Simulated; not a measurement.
Given:

End structure of the (0001) surface of WC-type MoN in its 1x1 cell (cut with top plane Mo, bottom plane Mo):

```xyz
7
Lattice="2.8716 0.0000 0.0000 -1.4358 2.4869 0.0000 0.0000 0.0000 28.0000" Properties=species:S:1:pos:R:3 pbc="T T T"
Mo     0.0000     0.0000     9.7924
N      0.0000     1.6579    11.1467
Mo     0.0000     0.0000    12.5762
N      0.0000     1.6579    14.0000
Mo     0.0000     0.0000    15.4238
N      0.0000     1.6579    16.8533
Mo     0.0000     0.0000    18.2076
```

Set-up: 7 atoms, Mo4N3, 8.6 Å thick at the start (thin: gaps and levels are the slab's own); mesh 12x12x1; 0.1 eV smearing; dipole correction on; all atoms relaxed; start symmetry kept, larger cells not searched; no spin, no spin-orbit, no U.

Task: What work function of the top face does PBE give?

Result: 4.87 eV
